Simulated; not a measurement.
**SnS2: response to strain**

The reference is SnS2 in the CdI2 type structure (space group P-3m1, No. 164; layered, stacked along the Cartesian z axis).

```
CELL_PARAMETERS angstrom
      3.66939     0.00000     0.00000
     -1.83470     3.17779     0.00000
      0.00000     0.00000     5.80621
ATOMIC_POSITIONS crystal
  Sn 0.00000 0.00000 0.00000
  S  0.33333 0.66667 0.25460
  S  0.66667 0.33333 0.74540
```

Cartesian axes are those of the cell as printed.

Strains are applied to the cell and any free atomic positions relax; under biaxial strain the out-of-plane vector relaxes too; under stress the whole cell relaxes.

Levels (PAW): PBE-D3(BJ) (420 eV, no SOC); r2SCAN (500 eV, no SOC); HSE06 (420 eV, scalar-relativistic without spin-orbit coupling); PBE+SOC (420 eV, with spin-orbit coupling).

Band gaps by level, all at the geometries relaxed with PBE-D3(BJ):

| case | PBE-D3(BJ) | r2SCAN | HSE06 | PBE+SOC |
|---|---|---|---|---|
| base | 1.27 eV | 1.58 eV | 2.13 eV | 1.27 eV |
| biaxial strain −2.63 %, plane normal [001], relaxed out of plane | 1.38 eV | 1.72 eV | 2.20 eV | 1.39 eV |
| biaxial strain +1.78 %, plane normal [001], relaxed out of plane | 1.05 eV | 1.34 eV | 1.90 eV | 1.05 eV |
| uniaxial stress, 0.5 GPa compression along x | 1.28 eV | 1.59 eV | 2.14 eV | 1.28 eV |

Single points use the geometry relaxed with PBE-D3(BJ). HSE06 gaps are upper bounds (no full band path). The spin-orbit shifts are approximate. Stability under load was not tested beyond the relaxation.
